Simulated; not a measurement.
**ZrO₂ (Pca2₁, No. 29)**

The numbers are results of r²SCAN (plane waves, PAW), not measurements.

Run with plane-wave cutoff 500 eV, 8×8×8 k mesh, Fermi–Dirac smearing 0.05 eV, scalar-relativistic PAW data made under PBE.

Cell (relaxed at this level):

Space group Pca2₁ (No. 29); a = 5.287 Å, b = 5.073 Å, c = 5.098 Å, α = β = γ = 90.00°

```tsv
atom	site	symmetry	x	y	z
Zr	4a	1	0.4694	0.7335	0.2488
O	4a	1	0.2706	0.4636	0.0000
O	4a	1	0.6341	0.0677	0.1072
```

For ZrO₂ (Pca2₁, No. 29), the band gap comes out as 4.40 eV (on the SCF k mesh).

Spin–orbit coupling is not included.

Computed values are for the static lattice.

Computing time: very roughly 21 core-minutes.
